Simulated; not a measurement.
The program is run on Ta (Im-3m, 1 atom in the cell), and the run fails. The aim is a self-consistent single point with DFT, LDA (PW92), plane waves, PAW files made with PBE.

Cell that was meant: a = 2.8822 Å, b = 2.8822 Å, c = 2.8822 Å, α = 109.47°, β = 109.47°, γ = 109.47°.

Part of the input:

Input:
```yaml
hamiltonian:
  xc: lda
  pseudopotentials: { paw: { folder: ./paw }, kind: paw }
magnetization:
  spin_orbit: true
scf:
  occupations: { method: gaussian, width: 0.1 eV }
output:
```

Log, with long lists cut:

```
Error: 2 input errors — fix all and re-run
  1. inconsistent input (magnetization.spin_orbit, magnetization.noncollinear): true requires noncollinear: true — spin–orbit coupling acts on 2-spinor wavefunctions; set both flags
  2. inconsistent input (magnetization.spin_orbit, hamiltonian.pseudopotentials.kind): true requires a fully-relativistic hamiltonian.pseudopotentials.kind (nc_fr or paw_fr), or kind: all_electron without datasets and paw, which then solves Dirac's [...]
```

Problem. Read the log: what does the program object to, and what is the fix?

Solution. The program objects to spin-orbit coupling on two counts: the non-collinear switch is missing, and `kind: paw` is not fully relativistic. Spin-orbit coupling mixes the two spin components, so the orbitals must be spinors. To fix it, set `noncollinear: true` and also choose a fully relativistic kind (nc_fr or paw_fr), or drop the coupling. The switch alone would leave the second error. The program stopped before any SCF iteration.

The sound input it was made from differs as follows (other fixes are possible):
```diff
-magnetization:
-  spin_orbit: true
```

With that input, the run converged in 6 iterations: free energy E − TS (on the zero of these files) -9683.3129 eV; Fermi level (on the code's own zero) 17.65 eV; pressure -12.94 GPa (DFT, LDA (PW92), plane waves, PAW files made with PBE).

On the sound input: the starting cell comes from a database of computed structures (which also holds hypothetical and non-ambient phases and stackings), without a prior relaxation at this level. Its lattice was rescaled by a random factor within 2.5 % of one. Spin polarisation is off. With a pressure of about -13 GPa the cell is away from its equilibrium volume at this level. The program's pressure includes its estimate of the finite-basis (Pulay) stress.
